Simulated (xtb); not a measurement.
xtb 6.7.1, GFN2-xTB: Ta(F)2(NMe2)3 (C[N](C)[Ta]([F])([F])([N](C)C)[N](C)C), 30 atoms. The geometry is a generated start, not checked to be a minimum at this level.

```yaml
method: GFN2-xTB
"--acc": 1 (default)
"--etemp (K)": 300 (default)
detailed input (--input): "none: ANC optimiser, Lindh (1995) Hessian, microcycle=20, maxdispl=1.0, hlow=0.01 (default)"
basis_functions: 72
valence_electrons: 76
```

```xyz
30

Ta     0.5695     0.1445     0.8179
F      2.5196    -0.1800     1.0619
F      0.6272     0.8028     2.6589
N     -1.3249     0.6863     0.7393
C     -2.0371     1.2803    -0.3733
C     -2.2086     0.6611     1.8880
H     -2.9409     0.7069    -0.6185
H     -2.3533     2.3035    -0.1318
H     -1.3890     1.3034    -1.2458
H     -2.5469     1.6755     2.1377
H     -3.1010     0.0523     1.6895
H     -1.6880     0.2466     2.7487
N      0.2813    -1.7367     0.2032
C     -0.9983    -2.4058     0.0629
C      1.3376    -2.7346     0.1839
H     -1.0125    -3.0224    -0.8439
H     -1.1996    -3.0662     0.9184
H     -1.7931    -1.6671    -0.0100
H      1.2277    -3.4450     1.0142
H      1.3087    -3.3042    -0.7528
H      2.3057    -2.2493     0.2626
N      1.0395     1.1438    -0.8483
C      1.4899     2.5105    -0.6825
C      1.6430     0.5418    -2.0165
H      2.5739     2.5370    -0.4942
H      1.2845     3.1096    -1.5778
H      0.9741     2.9638     0.1684
H      1.4816     1.1575    -2.9088
H      2.7265     0.4241    -1.8708
H      1.2030    -0.4402    -2.1806
```

Charge 0 and multiplicity 1 are set for this test and not shown to be the ground state.

The structure is relaxed from this start with --opt LEVEL for the levels crude, sloppy, loose, lax, normal, tight, vtight, extreme, once each. Up to the end of the extreme run atoms move by at most 0.22 Å along an axis.

Which level is enough to come within 1 meV of the tightest end point?

normal: 14 cycles against 36, ending 0.40 meV above.

```
level    cycles  energy above the extreme run (meV)  gradient norm (eV/Å)
-------  ------  ----------------------------------  --------------------
crude         1                                 4.6                 0.080
sloppy        1                                 4.6                 0.080
loose         1                                 4.6                 0.080
lax           1                                 4.6                 0.080
normal       14                                0.40                 0.019
tight        21                               0.047                0.0088
vtight       30                          under 0.01                0.0018
extreme      36                                   —                0.0021
```
